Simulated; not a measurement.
BeSe under load (space group I-4m2), r2SCAN with spin-orbit coupling, rigid bands. Condition of this run: uniaxial stress zz = 2 GPa (compression positive) (the target of the relaxation). Band gap 2.80 eV, N_c = 6.55e18 cm⁻³ and N_v = 9.13e18 cm⁻³ at 300 K, conductivity masses along y (a = (0.00, 2.60, 2.53) Å; b = (2.60, 0.00, 2.53) Å; c = (2.60, 2.60, 0.00) Å) of 0.282 mₑ (electrons) and 0.588 mₑ (holes). Take k_BT = 0.02585 eV.

Task: What thermal injection velocity √(2k_BT/πm) limits a ballistic channel along the direction named?

Result: 1.01e7 cm/s for electrons and 7.02e6 cm/s for holes, a ratio of √(m_h/m_e) = 1.44, for dilute carriers.

Task: A film of it is 5 nm thick, with its normal along the direction named. Estimate the confinement energies in an infinite well.

Result: ħ²π²/(2m t²) = 0.376 eV·nm²/(m/mₑ × t²) gives 53.3 meV for electrons and 25.6 meV for holes, so the gap would widen to about 2.88 eV. Finite barriers and nonparabolic bands lower this, and with several valleys or bands the heaviest mass along the normal sets the lowest level, not this average.

Task: Find the intrinsic carrier density and the intrinsic Fermi level.

Result: n_i = √(N_c N_v) exp(−E_g/2k_BT) = 7.73e18 × exp(−54.15) = 2.3e-5 cm⁻³. The level lies (k_BT/2) ln(N_v/N_c) = 4 meV from mid-gap (positive towards the conduction band). Each 0.1 eV added to the gap lowers n_i by a factor of 6.9.

Rigid bands with the computed gap; masses take one relaxation time for all states.
